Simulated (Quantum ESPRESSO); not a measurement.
Quantum ESPRESSO 7.5, DFT, PBE, plane waves, SSSP 1.1.2 efficiency PBE: Al(100) slab of 13 layers, 1x1, atoms displaced (Al13), unrelaxed, 13 atoms. Basis and mesh were picked for this test and aren't claimed converged.

```yaml
cell: 2.86, 2.86, 36.30 Å; 90, 90, 90°
distance_to_the_nearest_atom: 2.70 to 2.84 Å
task: scf
k mesh: 5×5×1
ecutwfc: 45 Ry
ecutrho: 360 Ry
occupations: smearing
smearing: mv
degauss: 0.02 Ry
conv_thr: 1.3e-08 Ry
tprnfor: true
tstress: false
k-point pools (-nk): 8
diagonalization: david (default)
k-points computed: 13
bands: 24
electrons: 39
G-vectors of the density: 231995
FFT grid: 36×36×432
```

Settings of this run: mixing_mode = local-TF, mixing_beta = 0.1, mixing_ndim = 8; 8 ranks.

| SCF iteration | band solver's avg # of iterations (first pass) | estimated scf accuracy (Ry) |
|---|---|---|
| 1 | 2.9 | 1.40714251 |
| 2 | 1.2 | 1.21584525 |
| 3 | 1.0 | 0.04773898 |
| 4 | 6.3 | 0.06438203 |
| 5 | 1.0 | 0.02375223 |
| 6 | 1.0 | 0.03187126 |
| 7 | 1.1 | 0.01291084 |
| 8 | 1.1 | 0.00988556 |
| 9 | 3.2 | 0.01970602 |
| 10 | 1.0 | 0.01997572 |
| 11 | 2.2 | 0.00133521 |
| 12 | 5.4 | 0.00546038 |
| 13 | 2.3 | 0.00110216 |
| 14 | 3.1 | 0.00297451 |
| … | … | … |
| 23 | 1.5 | 0.00005768 |
| 24 | 1.1 | 0.00002543 |
| 25 | 1.1 | 0.00002476 |
| 26 | 1.0 | 0.00002315 |
| 27 | 1.1 | 0.00002794 |
| 28 | 1.1 | 0.00001547 |
| 29 | 1.2 | 0.00001018 |
| 30 | 3.1 | 0.00000701 |
| … | … | … |
| 38 | 2.2 | 0.00000003 |
| 39 | 1.7 | 0.00000003 |
| 40 | 1.5 | 0.00000003 |
| 41 | 1.0 | 0.00000003 |
| 42 | 1.0 | 0.00000003 |
| 43 | 1.2 | 0.00000002 |
| 44 | 1.8 | 0.00000003 |
| 45 | 1.2 | 8.9E-09 |

It converged after 45 SCF iterations.

**Question.** Which change of one setting makes this cycle converge in far fewer steps?

**Answer.** Several could match; the one computed here: mixing_beta = 0.4 (24 SCF iterations) or mixing_beta = 0.2 (25 SCF iterations), all else kept. The other changes of this size gave: mixing_beta = 0.7 (27); mixing_mode = plain (31); mixing_mode = TF (59). The first change moves the result by: energy under 0.001 meV/atom, forces (largest component) 0.12 meV/Å. Counts are of single runs.
